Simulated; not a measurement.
The starting structures come from a database of crystals and need not be the phases stable at ambient conditions.

Inside the gap of an insulator the Bloch states are evanescent, with a wavenumber k + iκ along the transport direction.

Given:

```
SrSe
1.0
    4.44022     0.00000     0.00000
    0.00000     6.27942     0.00000
    2.22011     3.13971     2.22011
Sr Se
1 1
Direct
  0.00000   0.00000   0.00000
  0.00000   0.50000   0.00000
```

The cell is taken as given.

Transport runs along the normal of the first two printed cell vectors, the (110) plane of the conventional cell.

The gap is the functional's own. No spin-orbit coupling. Mid-gap values are those at the computed energy nearest the middle.

Problem. Give the band gap and the smallest decay constant κ at mid-gap that r2SCAN yields.

Solution. Gap 2.68 eV on a 14×14×14 mesh; κ = 0.214 1/Å, at the zone centre.
